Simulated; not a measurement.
Start from PbF2 in the fluorite structure (space group Fm-3m, No. 225).

```
PbF2
1.0
    0.00000     2.96064     2.96064
    2.96064     0.00000     2.96064
    2.96064     2.96064     0.00000
Pb F
1 2
Direct
  0.00000   0.00000   0.00000
  0.75000   0.75000   0.75000
  0.25000   0.25000   0.25000
```

The other end (x = 1) is GeF2 in the fluorite structure (space group Fm-3m, No. 225; a hypothetical phase, not in the database extracts checked): 13.69 Å³/atom, gap 4.22 eV; this end may not be an ambient phase.

The values are results of r2SCAN (plane waves to 500 eV, PAW, scalar-relativistic without spin-orbit coupling), not measurements.

Base values:

The band gap comes out as 4.93 eV.

The change: a fraction x = 0.5 of the Pb sites is given to Ge, ordered in a cell of 6 atoms (symmetry R-3m), and cell and positions are relaxed within that symmetry, which holds Ge and Pb on inversion centres.

Tabulated Pauling electronegativity and covalent radius: Pb 2.33, 1.46 Å; Ge 2.01, 1.20 Å.

Starting cell:

```yaml
crystal:
  lattice:
    - [-2.85390, 2.85390, 0.00000]
    - [-2.85390, 0.00000, -2.85390]
    - [-5.70781, -2.85390, 2.85390]
  atoms:
    - { symbol: Ge, position: [0.00000, 0.00000, 0.00000] }
    - { symbol: Pb, position: [0.50000, 0.50000, 0.50000] }
    - { symbol: F, position: [0.12500, 0.12500, 0.62500] }
    - { symbol: F, position: [0.62500, 0.62500, 0.12500] }
    - { symbol: F, position: [0.37500, 0.37500, 0.87500] }
    - { symbol: F, position: [0.87500, 0.87500, 0.37500] }
```

**Question.** Predict the new band gap and mean first-shell distances.

**Answer.** The band gap falls by 0.64 eV to 4.29 eV; the mean first-shell distances comes out as Pb–F 2.532 Å (end compound 2.564 Å), Ge–F 2.412 Å (end compound 2.372 Å).

Each cell is one ordered arrangement of few atoms, which overstates ordering effects compared with a random alloy. With Pb present, leaving out spin-orbit coupling can change the band edges. No phonon test of stability was made, and the symmetry kept Ge(II) from moving off centre, as its lone pair tends to make it do; a relaxation without symmetry could give a different gap and split the Ge–F distances further.

The program is a code for electronic structure.
